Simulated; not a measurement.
**Molecules adsorbed on Si(111):F**

Substrate model: Si(111) 1x1 surface, 6 top atoms, 3 bilayers, bottom bilayer H-capped and fixed, every top atom capped by F; cell 11.5 x 6.6 Å; about 7 Å thick over the host's atoms, 18 atoms held. These are PBE-D3(BJ) (plane waves to 420 eV, PAW) values and carry that method's errors. Energies are static, against the free molecule and the relaxed surface, one molecule a surface cell, each from one prepared geometry; negative means bound. Cells are small and meshes coarse, so shifts of a tenth of an eV are possible. Spin was allowed only where an open shell was expected (on metallic slabs mostly not); no spin-orbit coupling or Hubbard U.

```tsv
molecule	D3 part (eV)	adsorption energy (eV)
Si2H6	-0.25	-0.26
BH3	-0.26	-0.28
SiCl4	-0.33	-0.33
DMAC	-0.40	-0.43
SiH4	-0.15	-0.15
BCl3	-0.25	-0.27
TMG	-0.36	?
```

Fit the adsorption energy against its dispersion part for the complete rows, predict the missing entry, and say how much of the binding the dispersion term explains on this surface.

Means: D3 part -0.273, adsorption energy -0.287 eV; sum of products of deviations 0.0386, sum of squared deviations of the D3 part 0.0357; slope 1.08, intercept 0.01 eV, scatter 0.01 eV (root mean square). Prediction: 1.08 x (-0.36) + (0.01) = -0.38 eV; computed: -0.37 eV, a miss of 0.01 eV. The line accounts for 99 % of the variance of the fitted rows.

Here TMG is trimethylgallium; DMAC is dimethylaluminium chloride monomer; BH3 is the monomer.
